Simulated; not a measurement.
## Band offsets of MgS against GaP

Offsets in eV, MgS less GaP, by the potential line-up in superlattices of n layers of GaP and m of MgS; lattices are PBE's; HSE06 edges stand on the PBE line-up; where a layer carries a field, the mean of both interfaces. Materials are held in the type named, stable or not.

Levels used, each named beside its values: PBE (plane waves to 420 eV, PAW); HSE06 (plane waves to 420 eV, PAW). Geometries and values that name no level are of the first. Scalar-relativistic, without spin–orbit coupling; PBE gaps are too small against experiment. HSE06 ran on meshes of its own (5×3×3, 3×3×5); its edges and gaps are taken over the mesh and over extra points off it, mostly where PBE has its edges.

```tsv
type and plane	in-plane lattice	n/m	interfaces	ΔEv PBE	ΔEc PBE	ΔEv HSE06	ΔEc HSE06
(1) wurtzite (10-10)	GaP	4/4	plain	?	–	?	–
(2) wurtzite (10-10)	MgS	4/4	plain	-1.84	–	-2.16	–
(3) wurtzite (11-20)	GaP	7/7	plain	-1.81	–	-2.12	–
(4) wurtzite (11-20)	MgS	7/7	plain	-1.88	–	-2.20	–
```

Question: Fill in the missing entries.

Answer: 
- (1) wurtzite (10-10), ΔEv PBE: -1.75
- (1) wurtzite (10-10), ΔEv HSE06: -2.06
